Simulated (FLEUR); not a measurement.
Worked example: self-consistent single point of SiRu (P2_13, 8 atoms in the cell) in FLEUR

Method of the run: PBE, all-electron FLAPW (FLEUR), scalar-relativistic valence.

This input was run:

Input of the input generator:

```
SiRu
&input film=f /
9.0679150597 0.0000000000 0.0000000000
0.0000000000 9.0679150597 0.0000000000
0.0000000000 0.0000000000 9.0679150597
1.0
1.0 1.0 1.0

8
14 0.1624200000 0.3375800000 0.6624200000
14 0.3375800000 0.6624200000 0.1624200000
14 0.6624200000 0.1624200000 0.3375800000
14 0.8375800000 0.8375800000 0.8375800000
44 0.8705900000 0.6294100000 0.3705900000
44 0.6294100000 0.3705900000 0.8705900000
44 0.3705900000 0.8705900000 0.6294100000
44 0.1294100000 0.1294100000 0.1294100000

&comp jspins=1 /
&kpt div1=6 div2=6 div3=6 gamma=t /
&end /
```

```xml
<?xml version="1.0" encoding="UTF-8" standalone="no"?>
<fleurInput fleurInputVersion="0.39">
   <comment>
      SiRu                                                                                                
   </comment>
   <calculationSetup>
      <cutoffs Kmax="3.9" Gmax="11.7" GmaxXC="11.7" numbands="0"/>
      <scfLoop itmax="100" minDistance="0.00001" maxIterBroyd="40" imix="Anderson" alpha="0.05" precondParam="0.0" spinf="2.0"/>
      <coreElectrons ctail="T" frcor="F" kcrel="0" coretail_lmax="0"/>
      <xcFunctional name="pbe" relativisticCorrections="F"/>
      <magnetism jspins="1"/>
      <soc l_soc="F" theta="0.0" phi="0.0" spav="F"/>
      <expertModes spex="0" secvar="F"/>
      <geometryOptimization l_f="T" forcealpha="1.0" forcemix="BFGS" epsdisp="0.00001" epsforce="0.00001"/>
      <ldaU l_linMix="F" mixParam="0.05" spinf="1.0"/>
   </calculationSetup>
   <cell>
      <bzIntegration valenceElectrons="72.0" mode="hist" fermiSmearingEnergy="0.00073499">
         <kPointListSelection listName="default-1"/>
         <!-- k-points included here -->
         <xi:include xmlns:xi="http://www.w3.org/2001/XInclude" href="kpts.xml"> </xi:include>
      </bzIntegration>
      <!-- symmetry operations included here -->
      <xi:include xmlns:xi="http://www.w3.org/2001/XInclude" href="sym.xml"> </xi:include>
      <bulkLattice scale="1.0">
         <bravaisMatrix>
            <row-1>    9.0679150597000007     0.0000000000000000     0.0000000000000000</row-1>
            <row-2>    0.0000000000000000     9.0679150597000007     0.0000000000000000</row-2>
            <row-3>    0.0000000000000000     0.0000000000000000     9.0679150597000007</row-3>
         </bravaisMatrix>
      </bulkLattice>
   </cell>
   <atomSpecies>
      <species name="Silicon (Si)" element="Si" atomicNumber="14">
         <mtSphere radius="1.68" gridPoints="583" logIncrement="0.019"/>
         <atomicCutoffs lmax="6" lnonsphr="4"/>
         <electronConfig flipSpins="F">
            <coreConfig>(1s1/2) (2s1/2) (2p1/2) (2p3/2)</coreConfig>
            <valenceConfig>(3s1/2) (3p1/2) (3p3/2)</valenceConfig>
            <stateOccupation state="(3p1/2)" spinUp="0.3333333333333" spinDown="0.3333333333333"/>
            <stateOccupation state="(3p3/2)" spinUp="0.6666666666667" spinDown="0.6666666666667"/>
         </electronConfig>
         <energyParameters s="3" p="3" d="3" f="4"/>
      </species>
      <species name="Ruthenium (Ru)" element="Ru" atomicNumber="44">
         <mtSphere radius="2.59" gridPoints="893" logIncrement="0.014"/>
         <atomicCutoffs lmax="10" lnonsphr="8"/>
         <electronConfig flipSpins="F">
            <coreConfig>(1s1/2) (2s1/2) (2p1/2) (2p3/2) (3s1/2) (3p1/2) (3p3/2) (4s1/2) (3d3/2) (3d5/2)</coreConfig>
            <valenceConfig>(4p1/2) (4p3/2) (5s1/2) (4d3/2) (4d5/2)</valenceConfig>
            <stateOccupation state="(5s1/2)" spinUp="0.5" spinDown="0.5"/>
            <stateOccupation state="(4d3/2)" spinUp="1.4" spinDown="1.4"/>
            <stateOccupation state="(4d5/2)" spinUp="2.1" spinDown="2.1"/>
         </electronConfig>
         <energyParameters s="5" p="5" d="4" f="4"/>
         <lo type="SCLO" l="1" n="4" eDeriv="0"/>
      </species>
   </atomSpecies>
   <atomGroups>
      <atomGroup species="Silicon (Si)">
         <relPos label="                   1">.1624200000 .3375800000 -.3375800000</relPos>
         <relPos label="                   2">.3375800000 -.3375800000 .1624200000</relPos>
         <relPos label="                   3">-.3375800000 .1624200000 .3375800000</relPos>
         <relPos label="                   4">-.1624200000 -.1624200000 -.1624200000</relPos>
         <force calculate="T" relaxXYZ="TTT"/>
      </atomGroup>
      <atomGroup species="Ruthenium (Ru)">
         <relPos label="                   5">-.1294100000 -.3705900000 .3705900000</relPos>
         <relPos label="                   6">-.3705900000 .3705900000 -.1294100000</relPos>
         <relPos label="                   7">.3705900000 -.1294100000 -.3705900000</relPos>
         <relPos label="                   8">.1294100000 .1294100000 .1294100000</relPos>
         <force calculate="T" relaxXYZ="TTT"/>
      </atomGroup>
   </atomGroups>
   <output dos="F" band="F" slice="F">
      <checks vchk="F" cdinf="F"/>
      <bandDOS minEnergy="-.5*Htr" maxEnergy="0.5*Htr" sigma="0.015" storeEVData="T"/>
      <vacuumDOS vacdos="F" integ="F" star="F" nstars="0" locx1="0.0" locy1="0.0" locx2="0.0" locy2="0.0" nstm="0" tworkf="0.0"/>
      <unfoldingBand unfoldBand="F" supercellX="1" supercellY="1" supercellZ="1"/>
      <plotting iplot="0" polar="F">
         <plot TwoD="T" vec1="  1.0  0.0  0.0" vec2="  0.0  1.0  0.0" vec3="  0.0  0.0  1.0" zero="  0.0  0.0  0.0" file="plot"/>
      </plotting>
      <chargeDensitySlicing numkpt="0" minEigenval="0.0" maxEigenval="0.0" nnne="0" pallst="F"/>
      <specialOutput eonly="F"/>
      <magneticCircularDichroism mcd="F" energyLo="-10.0" energyUp="0.0"/>
   </output>
  <!-- We include the file relax.xml here to enable relaxations (see documentation) -->
  <xi:include xmlns:xi="http://www.w3.org/2001/XInclude" href="relax.xml"> <xi:fallback/> </xi:include>
</fleurInput>
```

Output (repeated stretches shortened):

```
      Welcome to FLEUR        (www.flapw.de)
      MaX-Release 8.1          (www.max-centre.eu)

 ========== k-point set info ==========
 Selected k-point list: default-1
 k-point list type: mesh
 6 x 6 x 6
 Number of k points: 24

 ------------Calculation Setup---------------------------
           1           2           3           4           6           8          12          24
 Number of basis functions:          792
 Iteration:     1   Distance:      17.42955366 me/bohr^3
 Iteration:     2   Distance:      14.83584048 me/bohr^3
 Iteration:     3   Distance:       7.17112380 me/bohr^3
 Iteration:     4   Distance:       4.64418310 me/bohr^3
 Iteration:     5   Distance:       2.01348704 me/bohr^3
 Iteration:     6   Distance:       0.80546163 me/bohr^3
   [... 5 lines left out ...]
 Iteration:    12   Distance:       0.00101393 me/bohr^3
 Iteration:    13   Distance:       0.00014156 me/bohr^3
 Iteration:    14   Distance:       0.00019414 me/bohr^3
 Iteration:    15   Distance:       0.00001425 me/bohr^3
 Iteration:    16   Distance:       0.00000380 me/bohr^3
 Reset of history

 Run finished successfully
 Stop message:
   Structural relaxation: new displacements generated

[file out, last iteration]
             iter=     17
          p o t e n t i a l   g e n e r a t o r
[...]
          integral of pseudo charge density inside the slab=        0.000000   0.000000
     coulomb potential in the interstitial region:
          density-coulomb potential integrals
          total density-coulomb potenti   -30632.0919215567
          density-effective potential integrals for spin  1
          total density-effective poten   -3.1438453710E+04
          charge density-energy density integrals
          total charge density-energy d   -6.1917352634E+02
 Updated energy parameters for spin:           1
  Atom    1 3s branch from -4.47 to  2.96 htr. ; e_l = -0.1396
  Atom    1 3p branch from -2.85 to  3.39 htr. ; e_l =  0.0062
  Atom    1 3d branch from -9.99 to  3.30 htr. ; e_l =  0.1781
  Atom    1 4f branch from -9.99 to  6.77 htr. ; e_l =  0.3404
  Atom    2 5s branch from -2.21 to  1.77 htr. ; e_l =  0.2814
  Atom    2 5p branch from -1.09 to  2.39 htr. ; e_l =  0.4054
  Atom    2 4d branch from -9.45 to  0.59 htr. ; e_l =  0.3615
  Atom    2 4f branch from -9.99 to  2.27 htr. ; e_l =  0.6891
  Atom    2 4p branch from-15.84 to -1.09 htr. ; e_l(l -1.1202
[...]
 fermi energy and band-weighting factors:
at   0.00000   0.00000   0.00000   k-weight:    0.004630
   55 eigenvalues :
   -1.125321   -1.125321   -1.125321   -1.120113   -1.117788   -1.117788   -1.117788   -1.113082
   -1.113082   -1.111282   -1.111282   -1.111282    0.006843    0.153226    0.153226    0.153226
    0.262621    0.262621    0.262621    0.292122    0.294153    0.294153    0.294153    0.322904
    0.322904    0.322904    0.323032    0.323032    0.368027    0.368027    0.368027    0.432053
    0.432053    0.432053    0.438717    0.438717    0.482902    0.482902    0.482902    0.556272
    0.556272    0.556272    0.604724    0.604724    0.635630    0.635630    0.635630    0.651332
    0.700519    0.700519    0.700519    0.717333    0.717333    0.717333    0.738633
   [... 2 blocks of this kind left out ...]

[...]
FERMIE:
          first approx. to ef    (T=0)  :   0.447465 htr   (energy of the highest occ. eigenvalue)
          number of occ. states  (T=0)  :        864
          first approx. to seigv (T=0)  : -12.309718 htr
          sum of weights of occ. states :  36.000000
          sum of semicore charge        :   0.000000 e
FERHIS:  Fermi-Energy by histogram:
          bandgap                     :   0.009291 htr
          charge neutrality (T=0)     :   0.000000    (zero if the highest occ. eigenvalue is "entirely" occupied)
     EF_NEWTON:  Adjust Fermi-Energy by Newton-Method.
               Number of iterations needed  :   4
               The error in the weight is   :  0.57454E-14
               The error in ef is           : -0.10980E-13 htr
     -->  new fermi energy            :   0.451657 htr
          valence charge              :  72.000000 e
          actual charge blw ef-8kt    :  71.833333 e
          actual charge blw ef+8kt    :  72.000000 e
          number of occ. states       :       867
          sum of the valence weights  :   36.000000
          entropy         :   0.005804 *kb htr/K =   0.00000 htr/K
          sum of val. single particle energies:       -12.3097145507 htr
 Direct bandgap for spin            1 :    1.1398140306587923E-002  Htr
 at k-point            6  with k-vector    0.0000000000000000       0.16666666666666666       0.33333333333333331
          valence density: spin= 1
[...]
     l-like charge
     atom     s        p        d        f        total
 -->  1    0.46047  0.46346  0.06149  0.00349    0.98933
 -->  2    0.37761  6.47008  6.28957  0.05693   13.20627
          total charge for spin  1=   72.000000
          interst. charge =      15.217632
          mt charge=              0.989325   13.206267
          total charge  =   72.000000
          z= 14.     r(1)=  0.264777E-04     dx= 0.019000     m.t.index= 583
               n    l     j    energy       weight
               1.   0.   0.5  -64.9944      2.0000
               2.   0.   0.5   -4.4939      2.0000
               2.   1.   0.5   -2.8946      2.0000
               2.   1.   1.5   -2.8708      4.0000
          atom type    1  (spin 1)
          kinetic energy=  0.285493508887E+03     sum of the eigenvalues= -0.156248818282E+03
          0.01786831  electrons lost from core.
          z= 44.     r(1)=  0.976855E-05     dx= 0.014000     m.t.index= 893
               n    l     j    energy       weight
               1.   0.   0.5 -805.1940      2.0000
               2.   0.   0.5 -115.2536      2.0000
               2.   1.   0.5 -106.4490      2.0000
   [... 7 lines left out ...]
          atom type    2  (spin 1)
          kinetic energy=  0.461139981883E+04     sum of the eigenvalues= -0.269409857080E+04
          0.00203215  electrons lost from core.
          total charge for spin  1=  232.000000
          interst. charge =      15.296134
          mt charge=             10.971471   43.204495
          total charge  =  232.000000
          zc=   232.000000     qfix=    1.000000
     t o t a l  e n e r g y
          sum of eigenvalues =            -11413.6992708794
          density-coulomb potential int   -30632.0919215567
          density-effective potential i   -31438.4537097602
          charge density-ex.-corr.energ     -619.1735263428
          el.-nucl. inter. diff. m.t.       1351.2805953727
          Madelung term for atom type:       -50.1859360163
          el.-nucl. inter. diff. m.t.      21912.2763323108
          Madelung term for atom type:       -63.5532209778
 ---->    total energy=                   -19287.7611329180 htr
 ---->    (input%tkb*entropy) TS=              0.0000042661 htr
 ---->    free energy=                    -19287.7611371841 htr
      extrapolation for T->0
 ---->    total electron energy=          -19287.7611350510 htr
 ***** TOTAL FORCES ON ATOMS *****
 TOTAL FORCE FOR ATOM TYPE=  1  X=  1.473   Y=  3.061   Z= -3.061
                       FX_TOT= 0.001391 FY_TOT=-0.001391 FZ_TOT= 0.001391
 TOTAL FORCE FOR ATOM TYPE=  2  X= -1.173   Y= -3.360   Z=  3.360
                       FX_TOT= 0.002568 FY_TOT=-0.002568 FZ_TOT= 0.002568
```

The run converged in 16 iterations. FLEUR gives forces in its relaxation mode, with a further iteration, so its stop message speaks of a relaxation.

The starting cell comes from a database of computed structures (which also holds hypothetical and non-ambient phases and stackings), without a prior relaxation at this level. Its lattice was rescaled by a random factor within 2.5 % of one. Spin polarisation is off. Values depend on the basis (sphere radii, cutoffs, local orbitals), which need not be converged.

Cost on one core of a shared machine: roughly 8 min.
